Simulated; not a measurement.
AlP (R3m), the program with PBE with spin-orbit coupling, rigid bands: Condition of this run: biaxial stress in (111) of -5.6 GPa (compression positive) (the target of the relaxation). band gap 1.38 eV, N_c = 2.06e19 cm⁻³ and N_v = 1.34e19 cm⁻³ at 300 K, direction-averaged conductivity masses of 0.352 mₑ (electrons) and 0.454 mₑ (holes). Take k_BT = 0.02585 eV.

### Question
A film of it is 3 nm thick. Estimate the confinement energies in an infinite well from the direction-averaged masses.

### Answer
ħ²π²/(2m t²) = 0.376 eV·nm²/(m/mₑ × t²) gives 119 meV for electrons and 92.0 meV for holes, so the gap would widen to about 1.59 eV. Finite barriers and nonparabolic bands lower this, and with several valleys or bands the heaviest mass along the normal sets the lowest level, not this average. Under this stress the masses along [111] also differ strongly from those in the (111) plane, so the levels of a real film can lie well off this estimate.

### Question
What built-in voltage has an abrupt junction with N_A = 1e17 and N_D = 1e17 cm⁻³, all dopants ionised?

### Answer
V_bi = E_g/e − (k_BT/e) ln(N_c N_v/(N_A N_D)) = 1.38 − 0.02585 × 10.23 = 1.12 V. It follows the computed gap one for one.

### Question
Find the intrinsic carrier density and the intrinsic Fermi level.

### Answer
n_i = √(N_c N_v) exp(−E_g/2k_BT) = 1.66e19 × exp(−26.69) = 4.3e7 cm⁻³. The level lies (k_BT/2) ln(N_v/N_c) = -6 meV from mid-gap (positive towards the conduction band). Each 0.1 eV added to the gap lowers n_i by a factor of 6.9.

Rigid, parabolic bands with the computed gap; masses take one relaxation time for all states. Geometry: cell and atoms relaxed with PBEsol.
